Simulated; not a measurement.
Start from a 16-atom supercell of AgCl in the rock salt structure (space group Fm-3m, No. 225; a = 5.611 Å) at its relaxed geometry.

(Cell as relaxed with PBE.)

Levels (PAW): PBE (420 eV, without spin-orbit coupling); PBEsol (420 eV, without spin-orbit coupling).

Each level relaxes its own structure.

Now apply this change: a neutral Ag on a Cl site (antisite), atoms relaxed at fixed cell, starting from a slightly rattled geometry.

| quantity | PBE | PBEsol |
|---|---|---|
| largest displacement of a host atom from its site in the perfect cell | 1.44 Å | 1.39 Å |
| pressure | 0.8 GPa | 1.0 GPa |
| shift of the substituted atom off its lattice site | 1.46 Å | 1.51 Å |

PBE's largest displacement of a host atom from its site in the perfect cell lies 0.044 Å above PBEsol's; PBE's shift of the substituted atom off its lattice site lies 0.055 Å below PBEsol's. Neither level is exact; PBEsol is the comparison here, not a measurement. The two relaxations also settle into somewhat different distortions of the surrounding atoms, so these small differences don't show the functional's effect on one and the same structure.

AgCl itself is non-magnetic. In so small a cell the defect repeats every few ångströms: this is an ordered compound, not a dilute defect. Seeded moments were not kept for Ag on a Cl site (antisite).
